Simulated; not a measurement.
CdS (Fm-3m, No. 225, 2 atoms in the cell; start mp-370; high-pressure phase): properties by level of theory

```csv
level (code),lattice parameter a (Å),cohesive energy (eV/atom)
LDA,5.339,3.25
PBE,(withheld),2.43
PBEsol,5.397,2.84
r²SCAN,5.454,(withheld)
r²SCAN+rVV10,(withheld),2.95
```

Q: Fill in the missing entries.

A: 
- PBE, lattice parameter a (Å): 5.495
- r²SCAN, cohesive energy (eV/atom): 2.74
- r²SCAN+rVV10, lattice parameter a (Å): 5.428

Caveats: the relaxation could not lower the start's symmetry, so the cell can be a saddle point above a distorted one (LDA, PBE, PBEsol, r²SCAN, r²SCAN+rVV10). The program's density-functional and Hartree–Fock values are scalar-relativistic unless marked +SOC, with PAW data made under PBE.

Free atoms are spin-polarised, in the lowest state found; at levels without +SOC their spin–orbit coupling is left out.

A start named mp-… is a Materials Project structure, which need not be a measured phase.
